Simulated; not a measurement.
The reference is HfO2 in the fluorite structure (space group Fm-3m, No. 225).

```
HfO2
1.0
    0.00000     2.52188     2.52188
    2.52188     0.00000     2.52188
    2.52188     2.52188     0.00000
Hf O
1 2
Direct
  0.00000   0.00000   0.00000
  0.25000   0.25000   0.25000
  0.75000   0.75000   0.75000
```

Cartesian axes are those of the cell as printed.

Calculations: DFT with PBEsol, PAW potentials and a 420 eV plane-wave cutoff, scalar-relativistic without spin-orbit coupling.

Base values:

The band gap is 3.69 eV and the volume per atom is 10.69 Å³.

It is then changed as follows: tensile biaxial strain of 1.00 % in the plane normal to [001], as in epitaxy on a mismatched substrate; the out-of-plane cell vector and the atoms relax.

Estimate the effect on the hole mass, band gap and volume per atom.

The hole mass hardly changes: it comes out as 0.28 mₑ along k, 2.9 mₑ across (at X), against 0.28 mₑ and 3.0 mₑ without strain; the band gap falls by 0.14 eV (3.69 eV → 3.55 eV); the volume per atom goes up by 0.18 Å³, from 10.69 Å³ to 10.87 Å³.

Spin-orbit coupling, missing from the scalar runs, can matter with Hf. Masses are band curvatures over ±0.01 Å⁻¹ around the edge. Along k means along the line from Γ to the band edge. Whether these cells are dynamically stable was not tested. This is not the structure that HfO2 has at room temperature and ambient pressure.
